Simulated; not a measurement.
wurtzite GaP, (0001) cell, strained to GaP +1.0% (GaP held in this type, which need not be the stable form; held in plane at the lattice of GaP strained by +1 %): strain +1.00 and +1.00 % in plane, -0.34 % along the normal after relaxing.

```yaml
crystal:
  lattice:
    - [3.92041, 0.00000, 0.00000]
    - [-1.96021, 3.39518, 0.00000]
    - [0.00000, 0.00000, 6.37398]
  atoms:
    - { symbol: Ga, position: [0.33333, 0.66667, 0.00016] }
    - { symbol: P, position: [0.33333, 0.66667, 0.37584] }
    - { symbol: Ga, position: [0.66667, 0.33333, 0.50016] }
    - { symbol: P, position: [0.66667, 0.33333, 0.87584] }
```

Values marked by level come from PBE (plane waves to 420 eV, PAW); HSE06 (plane waves to 420 eV, PAW); HSE06 with spin-orbit coupling (plane waves to 420 eV, PAW). Geometries and values that name no level are of the first. Values not marked SOC have no spin–orbit coupling; PBE gaps are too small against experiment. Its k-point mesh 6×6×3, Fermi–Dirac width 0.01 eV. HSE06 ran on meshes of its own (6×6×3); its edges and gaps are taken over the mesh and over extra points off it, mostly where PBE has its edges.

All levels ran on one geometry.

| level | mesh | gap (eV) | valence edge over the mean potential (eV) | conduction edge (eV) |
|---|---|---|---|---|
| HSE06 | 6×6×3 | 1.90 | 2.87 | 4.76 |
| HSE06+SOC | 6×6×3 | 1.87 | 2.90 | 4.76 |
